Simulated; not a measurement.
## Rh: response to strain

Start from Rh in the fcc (Cu type) structure (space group Fm-3m, No. 225; relaxed with 0.1 eV smearing).

```yaml
crystal:
  lattice:
    - [0.00000, 1.90077, 1.90077]
    - [1.90077, 0.00000, 1.90077]
    - [1.90077, 1.90077, 0.00000]
  atoms:
    - { symbol: Rh, position: [0.00000, 0.00000, 0.00000] }
```

Cartesian axes are those of the cell as printed.

Strains are applied to the cell and any free atomic positions relax; under biaxial strain the out-of-plane vector relaxes too.

All numbers come from r2SCAN, no SOC.

Candidates:
(a) biaxial strain +1.67 %, plane normal [111], relaxed out of plane
(b) biaxial strain +0.42 %, plane normal [111], relaxed out of plane
(c) biaxial strain +2.08 %, plane normal [111], relaxed out of plane
(d) biaxial strain +0.83 %, plane normal [111], relaxed out of plane
(e) biaxial strain +2.50 %, plane normal [111], relaxed out of plane

**Question.** Order them by out-of-plane strain, highest first.

**Answer.** (b) biaxial strain +0.42 %, plane normal [111], relaxed out of plane (-0.23 %), (d) biaxial strain +0.83 %, plane normal [111], relaxed out of plane (-0.46 %), (a) biaxial strain +1.67 %, plane normal [111], relaxed out of plane (-0.91 %), (c) biaxial strain +2.08 %, plane normal [111], relaxed out of plane (-1.13 %), (e) biaxial strain +2.50 %, plane normal [111], relaxed out of plane (-1.36 %)

Stability against distortions was not tested. The final runs are not spin-polarised. Rh lies near a magnetic instability that expansion can trigger; it was not tested.
